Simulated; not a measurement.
Starting geometry of a relaxation of a model of amorphous Si$_{24}$O$_{51}$Sb$_{2}$, as a machine-learned potential (CHGNet) left it. It is a model cell: composition and starting density were chosen by hand, and all elements were melted together.

```xyz
77
Lattice="10.5492 0.0000 0.0000 0.0000 10.5492 0.0000 0.0000 0.0000 10.5492" Properties=species:S:1:pos:R:3 pbc="T T T"
Si     1.0169    10.2454     5.6606
Si     0.2067     2.3906     3.7832
Si     9.5107     9.8210     3.6749
Si     8.4295     1.8495     5.1604
Si     7.4276     4.1355    10.3257
Si     1.0855     8.1914    10.2398
Si    10.4119     5.5340     7.1828
Si     4.0985     9.6252     3.4040
Si     5.7222     4.8644     8.2529
Si     3.6512     0.7399     7.1938
Si     4.6146     4.9603     0.4715
Si     9.6023     0.8117     7.7458
Si     3.3668     8.0812     5.8452
Si     7.9583     8.4508     1.6957
Si     8.7667     9.4426     9.7393
Si     1.8998     5.5741     6.0522
Si     8.0618     6.6781     8.6008
Si     3.9471     3.3892     6.3961
Si     3.7479     8.7238     8.7332
Si     1.4801    10.1711     1.9989
Si     9.7366     6.1162     0.6383
Si     5.0256     7.8921     0.9270
Si     9.9179     3.2829     1.0989
Si     5.3943     1.3553     4.9620
O      8.4994     0.1023     8.7316
O      8.4623     3.0504     0.3180
O      8.6693     0.5254     4.2655
O      8.2391     8.8615     3.2277
O      2.4973     9.9389     3.2923
O      4.1547     8.0290     7.2972
O      6.8097     3.7770     8.8709
O      2.5265     4.0788     6.0932
O      4.3076     6.4313     1.1190
O      3.7270    10.3483     8.5177
O      9.7689     4.8570     1.6237
O     10.5409     9.2030     4.7337
O      2.3083     0.7094     6.3228
O      2.9733     6.5549     5.3731
O      8.4507     5.6233     9.9886
O      6.6440     6.1950     8.0235
O      4.5089     9.0131     1.9684
O      6.5830     7.6699     1.3430
O      7.9247     8.1413     9.1928
O      3.7986     2.3380     7.6563
O      3.5322     3.8635     0.9551
O      1.5169     3.3086     3.3717
O      9.4854     3.0059     4.6571
O      0.3083     5.5068     5.5722
O      9.1183     7.3579     1.3869
O     10.0534     4.1649     7.9667
O      5.1145     4.4491     6.8206
O      4.5602     5.1025     9.3674
O      4.3622     8.6215     4.6561
O      6.2260     4.5682     0.7823
O      0.7370     1.0558     4.5552
O     10.3473     9.0524     9.7553
O      1.4376     5.9548     7.6231
O      5.0453     0.4827     6.3055
O      2.0148     8.9125     5.9850
O      1.7032     8.8577     1.0356
O      8.6560     1.6928     6.7549
O     10.4343    10.1352     2.3412
O      4.8188     8.3901     9.9312
O     10.5098    10.3106     6.9411
O      0.6422     3.4004     0.1207
O      1.9923     1.0537     1.3597
O      2.2737     8.1796     9.1524
O      5.0010     0.4518     3.6421
O      0.0420     1.6067     8.7517
O      0.5489     6.6164    10.4563
O      8.1419     9.7188     0.6715
O      9.2436     6.6167     7.5095
O      4.3556     2.6443     4.9999
O     10.0000     2.2302     2.2998
O      6.8294     2.1047     4.9202
Sb     3.0617     2.4656     2.3754
Sb     1.1242     3.2103     8.7656
```

Calculation: PBE, scalar-relativistic without spin-orbit coupling (plane waves to 420 eV, PAW). Sampling: the zone centre alone; Fermi-Dirac width 0.02 eV; no spin polarisation. The cell may change its shape at fixed volume.

Cut-offs for bonds: Si-Si 2.60 Å, Si-O 1.98 Å, Si-Sb 2.92 Å, O-O 1.58 Å, O-Sb 2.46 Å, Sb-Sb 3.25 Å. Two cations that share two anions don't count as bonded, nor two that share one unless they lie closer than Si-Si 2.38 Å, Si-Sb 2.68 Å, Sb-Sb 2.97 Å.

Question: What does the relaxation do?

Answer: The energy falls by 12 meV/atom in 25 steps, and the largest force component goes from 0.33 to 0.012 eV/Å. The calculation finished and met its thresholds. Stress components of up to 2.0 GPa stay. Mean coordination at one set of cut-offs (metal atoms count anions alone where O, N, F or Cl are present): Si 4.04 to 4.04, O 2.02 to 2.02, Sb 3.00 to 3.00.

Question: Which 12 atoms move most, and how (Å, apart from the cell's own change and a common shift)?

Answer: 
| atom | dx | dy | dz |
|---|---|---|---|
| O69 | -0.54 | 0.00 | 0.22 |
| O25 | -0.13 | -0.42 | -0.29 |
| O37 | 0.33 | -0.23 | -0.27 |
| O64 | 0.25 | 0.35 | 0.13 |
| O26 | -0.28 | 0.07 | 0.29 |
| O72 | 0.29 | -0.01 | 0.20 |
| O57 | 0.19 | -0.28 | 0.08 |
| O75 | 0.13 | 0.17 | -0.27 |
| O58 | 0.26 | 0.22 | 0.01 |
| O36 | -0.20 | 0.13 | 0.24 |
| O65 | -0.27 | 0.19 | -0.07 |
| O40 | 0.20 | -0.16 | -0.19 |
